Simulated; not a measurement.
**A computed series for Cu3SbS4: response to strain**

Take Cu₃SbS₄ (space group I-42m, No. 121; a = 5.340 Å, c = 10.635 Å) as the base. Axes: x, y, z lie along a, b, c of the conventional cell.

Strains are applied to the cell and any free atomic positions relax.

Calculations: DFT with PBEsol, PAW potentials and a 420 eV plane-wave cutoff, without spin-orbit coupling.

Notes on the quantities. energy relative to the base: free energy F; pressure: mean of the normal stresses, compression positive.

```tsv
variant	energy relative to the base	pressure	shortest interatomic distance
base	0 meV/atom	0.0 GPa	226.0 pm
uniaxial strain ε_zz = −3.00 %	+5.7 meV/atom	2.6 GPa	223.7 pm
uniaxial strain ε_zz = −2.25 %	+3.2 meV/atom	1.9 GPa	224.3 pm
uniaxial strain ε_zz = −1.50 %	+1.4 meV/atom	1.3 GPa	224.9 pm
uniaxial strain ε_zz = −0.75 %	+0.3 meV/atom	0.6 GPa	225.4 pm
```

Without a gap, meshes like the base's 12×12×12 leave anisotropic stresses uncertain by several tenths of a GPa, and small strain energies with them. Whether these cells are dynamically stable was not tested. All final runs are without spin polarisation.
